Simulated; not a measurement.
The reference is Li2Se in the anti-fluorite structure (space group Fm-3m, No. 225; a = 5.9448 Å).

Structures relaxed with PBEsol, scalar-relativistic without spin-orbit coupling.

Base:

Simulated powder pattern, Cu Kα, λ = 1.54184 Å (kinematic, ideal powder, no thermal factors, no anomalous dispersion; the 8 strongest lines at most, above 2 %, up to 2θ = 90°):

| 2θ (°) | I/Imax (%) | hkl |
|---|---|---|
| 25.96 | 100 | (111) |
| 30.06 | 39 | (200) |
| 43.04 | 48 | (220) |
| 50.95 | 46 | (311) |
| 68.84 | 18 | (331) |
| 70.89 | 13 | (420) |
| 78.88 | 16 | (422) |
| 84.73 | 14 | (511) |

Modification: the cell is scaled by 1.0250 in all directions; the atoms relax in the strained cell.

Q: Where do the lines fall after the change?

A: 
Simulated powder pattern, Cu Kα, λ = 1.54184 Å (kinematic, ideal powder, no thermal factors, no anomalous dispersion; the 8 strongest lines at most, above 2 %, up to 2θ = 90°):

```tsv
2θ (°)	d (Å)	I/Imax (%)	hkl
25.32	3.518	100	(111)
29.31	3.047	39	(200)
41.94	2.154	48	(220)
49.62	1.837	46	(311)
66.94	1.398	19	(331)
68.92	1.363	13	(420)
76.60	1.244	16	(422)
82.20	1.173	14	(511)
```

The indices refer to the base's conventional cell; one index is shown for lines that coincide.

No phonon test of stability was made.
